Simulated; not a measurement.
**How far to go with the plane-wave cutoff: FePt (P4mm, 2 atoms in the cell)**

```
FePt
1.0
    2.73360     0.00000     0.00000
    0.00000     2.73360     0.00000
    0.00000     0.00000     3.72855
Fe Pt
1 1
Direct
  0.00000   0.00000   0.01341
  0.50000   0.50000   0.50000
```
Moments meant for the start (each program seeds them in its own way; μB, in the order of the atoms Fe Pt): 3.0 0.0.

Method of the run: PBE (plane waves, PAW).

Base settings: basis.ecutwfc = 420 eV; kpoints.mp_grid.grid = 10 10 8; hamiltonian.xc = pbe; hamiltonian.pseudopotentials = {kind: paw} (the program's default PAW files); magnetization.spin_polarized = true; scf.occupations.method = gaussian; scf.occupations.width = 0.1 eV.

The second cell is the first with its lattice scaled by 0.98.

The mesh stays at the base's, so the ladder's end is converged at best in this setting alone.

The first pressure column holds the program's estimate of the finite-basis (Pulay) stress, which hides part of the cutoff error; the other is without it.

Only quantities that move along the ladder and can be compared are tabulated.

The magnetic state is not the same in all runs (site moments differ, or a search went on to a lower state), so steps between rows are not convergence errors alone.

The count of work is k-points × plane waves × bands × iterations; it is no time. 

The starting cell has typed, rounded lattice constants, without a prior relaxation at this level. Its lattice was rescaled by up to half a per cent. One atom was moved a little off its site on purpose. The magnetic order is the one reached from the typed start; others were not searched systematically.

```csv
basis.ecutwfc,free energy less the last step's (meV/atom),energy of the compressed cell less the first (meV/atom),pressure (GPa),pressure without the Pulay estimate (GPa),largest difference of a force vector from the last step's (eV/Å),count of work / last
145 eV,76891.38,-531.14,-173.07,-2824.09,1.925,0.077
170 eV,35147.50,-420.64,-66.03,-1491.18,1.103,0.069
190 eV,18610.64,-108.24,-11.47,-891.26,1.058,0.093
210 eV,9461.05,95.50,24.35,-515.32,0.380,0.098
230 eV,4546.27,125.17,23.78,-281.00,0.012,0.12
250 eV,2049.62,124.69,15.16,-145.07,0.118,0.12
295 eV,305.62,48.98,2.01,-28.70,0.057,0.16
335 eV,44.91,45.98,2.11,-3.86,0.001,0.17
380 eV,5.61,46.18,2.10,1.64,0.000,0.22
420 eV,3.38,46.00,2.07,1.99,0.000,0.25
460 eV,2.17,45.97,2.07,1.96,0.000,0.32
505 eV,1.06,45.94,2.07,2.00,0.000,0.35
565 eV,0.55,45.92,2.06,2.05,0.000,0.42
630 eV,0.38,45.91,2.06,2.05,0.000,0.51
735 eV,0.16,45.91,2.06,2.05,0.000,0.63
840 eV,0.08,45.91,2.06,2.06,0.000,0.76
1010 eV,0.00,45.91,2.06,2.06,0.000,1.0
```

Coarsest basis.ecutwfc that holds the forces within 0.02 eV/Å of the last step, with all finer ones: 335 eV, at 0.17 of the last step's count of work; the step before is off by 0.057 eV/Å.

Coarsest basis.ecutwfc that holds the free energy within 0.5 meV/atom of the last step, with all finer ones: 630 eV; the step before is off by 0.55 meV/atom.

Coarsest basis.ecutwfc that holds the pressure without the Pulay estimate within 1 GPa of the last step, with all finer ones: 380 eV, at 0.22 of the last step's count of work; the step before is off by 5.9 GPa.

The energy difference between the two cells stays within 1 meV/atom of the last step's from 335 eV on, the total only from 565 eV on: much of the error is common to both cells and cancels.

Two neighbours can agree and both be off: 230 eV and 250 eV differ by 0.48 meV/atom in the energy of the compressed cell less the first, yet lie about 79 meV/atom from the last step.

At the lowest cutoff the pressure without the Pulay estimate lies 2830 GPa under the last step's, the usual sign of Pulay stress in an incomplete plane-wave basis.

Keys are those of the program.
